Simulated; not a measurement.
A self-consistent single point of Cr₂TeSe (P-6m2, 4 atoms in the cell) with the unnamed code.

Method: LDA (PW92), PAW files made with PBE (plane waves; the unnamed code).

```xyz
4
Lattice="3.9614 0.0000 0.0000 -1.9807 3.4307 0.0000 0.0000 0.0000 6.3378" Properties=species:S:1:pos:R:3 pbc="T T T"
Cr     1.9807     1.1436     1.5068
Cr     1.9807     1.1436     4.8310
Te     0.0000     0.0000     3.1689
Se     0.0000     2.2871     0.0000
```
Moments meant for the start (each program seeds them in its own way; μB, in the order of the atoms Cr Cr Te Se): 3.0 3.0 0.0 0.0.

Reference input (self-consistent single point, DFT, PBEsol, plane waves, PAW files made with PBE): basis.ecutwfc = 420 eV; kpoints.mp_grid.grid = 6 6 3; hamiltonian.xc = pbesol; hamiltonian.pseudopotentials = {kind: paw} (the program's default PAW files); magnetization.spin_polarized = true; scf.occupations.method = fermi_dirac; scf.occupations.width = 0.1 eV. This run's input differs from it in these lines:

Unnamed-code input:
```diff
@@ -15,3 +15,3 @@
 hamiltonian:
-  xc: pbesol
+  xc: lda
   pseudopotentials: { paw: { folder: ./paw }, kind: paw }
```

The program printed (abridged):

```
SCF iter   1: F=—  HF=-18857.143931 eV  |F-HF|=—  |Δ(HF+E_count)|=         —  Δρ=5.13e-2 (↑3.27e-2 ↓5.13e-2)  dr2=4.62e0  dr2_m=1.07e0  M=7.181 μB ∫|m|=7.382 μB  β_m=0.30  ethr=3.10e-3  ⟨swp⟩=7.8  Hψ=4715  notcnv=0
Mixer restart at iter 1: flushing history
all-band conjugate gradients solve this SCF's bands
preconditioner: auto → Kerker (q_TF=auto, 2.569 Å⁻¹)
spin=Collinear: Kerker preconditioning applied to the charge; magnetization (m = ρ↑ − ρ↓) channel mixes plain (no charge-response kernel on spin).
   [... lines left out ...]
SCF iter  12: F=—  HF=-18855.989732 eV  |F-HF|=—  |Δ(HF+E_count)|=   8.60e-7  Δρ=1.01e-5 (↑1.01e-5 ↓6.22e-6)  dr2=2.97e-7  dr2_m=1.11e-8  M=7.614 μB ∫|m|=7.948 μB  β_m=0.91  ethr=3.89e-9  ⟨swp⟩=2.1  Hψ=1816  notcnv=0  defer=15
SCF iter  13: F=-18855.989732 eV  HF=-18855.989732 eV  |F-HF|=1.36e-8  |Δ(HF+E_count)|=   7.43e-8  Δρ=3.66e-6 (↑3.66e-6 ↓2.98e-6)  dr2=4.40e-8  dr2_m=2.61e-9  M=7.614 μB ∫|m|=7.948 μB  ethr=1.67e-10  ⟨swp⟩=5.9  Hψ=4474  notcnv=0
SCF 1 converged in 13 iterations: F = -18855.989732 eV  dr2 = 4.40e-8
WARN: an SCF from antiferromagnetic starting moments (-3.58, 3.58, 0.00, 0.00 Bohr magnetons, atom by atom) was not made, by what the run has read of turns of …
Magnetization: 7.6140 μB (33.8070 up, 26.1930 down)
   [... lines left out ...]
Absolute magnetization: 7.9504 μB (∫|ρ↑−ρ↓|, with the PAW one-centre terms)
Free energy (F): -18855.989732 eV
Fermi energy:    11.197350 eV
   [... lines left out ...]
  atom   4  Se    -0.00000000    -0.00000000     0.00000000
--- Stress (GPa, compression-positive) ---
       -7.746719      -0.000000       0.000000
        0.000000      -7.746719       0.000000
        0.000000       0.000000      -9.132347
  P = ⅓ Tr σ = -8.2086 GPa (-82.086 kbar)
  The stress holds the Pulay correction. Without it, at fixed plane waves, as pw.x and ABINIT print it: P = -8.2456 GPa
```

The run converged in 13 iterations. Against the reference run the pressure goes from -4.87 to -8.21 GPa, the largest force goes from 0.010 to 0.035 eV/Å and the size of the net moment goes from 1.94 to 1.90 μB/atom.

The starting cell comes from a database of computed structures (which also holds hypothetical and non-ambient phases and stackings), without a prior relaxation at this level. The magnetic order is the one reached from the typed start; others were not searched systematically. The program warned that, by what it read of turns of the moments, another magnetic order lies lower. With a pressure of about -8 GPa the cell is away from its equilibrium volume at this level. The unnamed code's pressure includes its estimate of the finite-basis (Pulay) stress.
